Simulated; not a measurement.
# GeO2: response to strain

The parent structure is GeO2 in the rutile structure (space group P4_2/mnm, No. 136; a = 4.4105 Å, c = 2.8702 Å). Axes: x, y, z lie along a, b, c of the conventional cell.

Strains are applied to the cell and any free atomic positions relax; under biaxial strain the out-of-plane vector relaxes too.

Calculations: unnamed code, r2SCAN, PAW, cutoff 500 eV, no spin-orbit coupling.

```tsv
case	band gap	volume per atom	electron mass
base	2.51 eV	9.31 Å³	0.23 mₑ along c, 0.28 mₑ across (at Γ)
biaxial strain −0.81 %, plane normal [001], relaxed out of plane	2.61 eV	9.20 Å³	0.23 mₑ out of plane, 0.29 mₑ in plane (at Γ)
biaxial strain −0.37 %, plane normal [001], relaxed out of plane	2.55 eV	9.26 Å³	0.23 mₑ out of plane, 0.28 mₑ in plane (at Γ)
uniaxial strain ε_xx = +2.49 %	2.27 eV	9.54 Å³	0.26 mₑ along x, 0.28 mₑ along y, 0.22 mₑ along z (at Γ)
uniaxial strain ε_yy = −0.91 %	2.62 eV	9.22 Å³	0.23 mₑ along z, 0.29 mₑ across (at Γ)
uniaxial strain ε_zz = −2.95 %	3.08 eV	9.03 Å³	0.26 mₑ along z, 0.33 mₑ across (at Γ)
tensor shear ε_xy = −0.96 %	2.51 eV	9.30 Å³	0.23 mₑ along z, 0.28 mₑ across (at Γ)
```

Effective masses come from finite differences of ±0.01 Å⁻¹. Whether these cells are dynamically stable was not tested.
